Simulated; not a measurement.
Density of states of LaOF (P4/nmm) above the conduction band minimum, the program with PBEsol, rigid bands; cell volume 94.3 Å³.

| energy from edge (eV) | 10⁻³ states/eV/cell |
|---|---|
| 0.006 | 1250 |
| 0.031 | 2840 |
| 0.056 | 3490 |
| 0.081 | 4490 |
| 0.106 | 6470 |
| 0.131 | 6870 |
| 0.156 | 7690 |
| 0.181 | 8540 |
| 0.206 | 7990 |
| 0.231 | 7700 |
| 0.256 | 7540 |
| 0.281 | 7470 |
| 0.319 | 8250 |
| 0.344 | 8710 |
| 0.369 | 7720 |
| 0.394 | 6530 |
| 0.419 | 7030 |
| 0.444 | 3230 |
| 0.469 | 3070 |
| 0.494 | 2960 |
| 0.519 | 2960 |
| 0.544 | 4330 |
| 0.569 | 5220 |
| 0.594 | 6440 |

What effective density of states at 300 K does this give (∫ g(E) exp(−E/k_BT) dE, both spins, divided by the cell's size)?

6.5e20 cm⁻³, a density-of-states mass of 8.7 mₑ, valleys and band degeneracy included.

Spin-orbit coupling is left out. Geometry: cell and atoms relaxed with PBEsol.

Computed structure with no diffraction record at hand here (it may be known, metastable or hypothetical): LaOF (P4/nmm).
